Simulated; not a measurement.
bcc Mo (1 1 0) on Si0.875Ge0.125, ordered (0 0 1), B on 4 of 4 substrate sites at each interface (film strained to the substrate, started from cuts of the bulks and a machine-learned relaxation; slabs B8Ge2Si26 and Mo45, which can lie off the formulas)

A periodic stack without vacuum, bcc Mo (1 1 0) on Si0.875Ge0.125, ordered (0 0 1), B on 4 of 4 substrate sites at each interface (film strained to the substrate, started from cuts of the bulks and a machine-learned relaxation; slabs B8Ge2Si26 and Mo45, which can lie off the formulas): substrate slab B8Ge2Si26, film Mo45, surface cells [[-1, 1], [-1, -1]] and [[-4, -1], [-3, -3]], film strained by -5.3 and +0.5 %, outermost planes GeSi/GeSi and Mo/Mo as cut, which need not be the usual terminations and can put a slab off its formula.

The start was prepared with a machine-learned potential, and the result is one local minimum, with the in-plane cell held and forces under 0.04 eV/Å; the film can end far from its bulk form.

Calculation: PBE (plane waves to 420 eV, PAW). Spin–orbit coupling is left out; the runs are not spin-polarised; PBE gaps are too small against experiment. Its k-point mesh 4×4×1, Fermi–Dirac width 0.05 eV.

interface area: 60.5 Å²
period: 22.32 Å
heights between the nearest atoms of the two slabs at the two interfaces: 1.38 and -0.15 Å
B–Mo contacts across the interfaces within 1.22 times the sum of covalent radii: 30, mean 2.32 Å
Mo–Si contacts across the interfaces within 1.22 times the sum of covalent radii: 20, mean 2.75 Å

```
CELL_PARAMETERS angstrom
      7.77853    -0.00032     0.04426
     -0.00014     7.77829     0.08588
      0.12770     2.20303    22.34787
ATOMIC_POSITIONS crystal
  B  0.42997 0.45402 0.03969
  B  0.04115 0.97833 0.04360
  B  0.45913 0.02104 0.04508
  B  0.06795 0.58905 0.02768
  Ge 0.51035 0.42695 0.26975
  Ge 0.00343 0.92855 0.27189
  Si 0.51351 0.93729 0.26933
  Si 0.99748 0.43531 0.27071
  Si 0.50143 0.22681 0.09223
  Si 0.00831 0.75166 0.09279
  Si 0.59336 0.78615 0.06897
  Si 0.02020 0.22221 0.07349
  Si 0.77120 0.22381 0.14089
  Si 0.28011 0.71974 0.14800
  Si 0.24468 0.22157 0.14802
  Si 0.76140 0.72146 0.15342
  Si 0.76058 0.96376 0.20708
  Si 0.25006 0.45228 0.20912
  Si 0.26207 0.95164 0.20891
  Si 0.76095 0.44378 0.20586
  B  0.45635 0.32260 0.49766
  B  0.03978 0.82706 0.49614
  B  0.46104 0.89827 0.49624
  B  0.06190 0.39993 0.49975
  Si 0.50804 0.15701 0.33409
  Si 0.99859 0.65682 0.33496
  Si 0.52441 0.66782 0.32986
  Si 0.98637 0.16748 0.33215
  Si 0.74530 0.13807 0.40201
  Si 0.26595 0.64850 0.38396
  Si 0.24184 0.14717 0.38504
  Si 0.75505 0.63777 0.40191
  Si 0.75459 0.86709 0.46932
  Si 0.25866 0.37990 0.44325
  Si 0.25216 0.87864 0.44375
  Si 0.73506 0.36665 0.46737
  Mo 0.90669 0.95307 0.56794
  Mo 0.57820 0.06691 0.56273
  Mo 0.92054 0.61659 0.56200
  Mo 0.59210 0.72971 0.56773
  Mo 0.90797 0.27959 0.56806
  Mo 0.24845 0.84331 0.56227
  Mo 0.58822 0.40220 0.57087
  Mo 0.25368 0.50733 0.56295
  Mo 0.24775 0.18008 0.56144
  Mo 0.74330 0.14247 0.66939
  Mo 0.41100 0.25318 0.66653
  Mo 0.74599 0.80918 0.66763
  Mo 0.41272 0.92172 0.66513
  Mo 0.74824 0.47481 0.66964
  Mo 0.08132 0.03214 0.66590
  Mo 0.40976 0.58893 0.66653
  Mo 0.07863 0.69915 0.66494
  Mo 0.08103 0.36651 0.66594
  Mo 0.57371 0.33516 0.77012
  Mo 0.24159 0.44576 0.76864
  Mo 0.57389 0.00015 0.76923
  Mo 0.24244 0.11132 0.76821
  Mo 0.57415 0.66798 0.76913
  Mo 0.91123 0.21928 0.76974
  Mo 0.24201 0.77805 0.76963
  Mo 0.91093 0.88755 0.76945
  Mo 0.91096 0.55421 0.76904
  Mo 0.40309 0.52462 0.87255
  Mo 0.07003 0.63333 0.87251
  Mo 0.40327 0.19154 0.87186
  Mo 0.07027 0.30147 0.87235
  Mo 0.40113 0.85659 0.87224
  Mo 0.73459 0.41245 0.87034
  Mo 0.07516 0.96477 0.87334
  Mo 0.74087 0.07897 0.86964
  Mo 0.74274 0.74349 0.86993
  Mo 0.29505 0.73878 0.03462
  Mo 0.91987 0.81712 0.97753
  Mo 0.22370 0.40938 0.97760
  Mo 0.88309 0.47556 0.97283
  Mo 0.24632 0.05394 0.97232
  Mo 0.57475 0.60884 0.97088
  Mo 0.90329 0.15367 0.97072
  Mo 0.55549 0.26826 0.97787
  Mo 0.58839 0.93996 0.96493
```
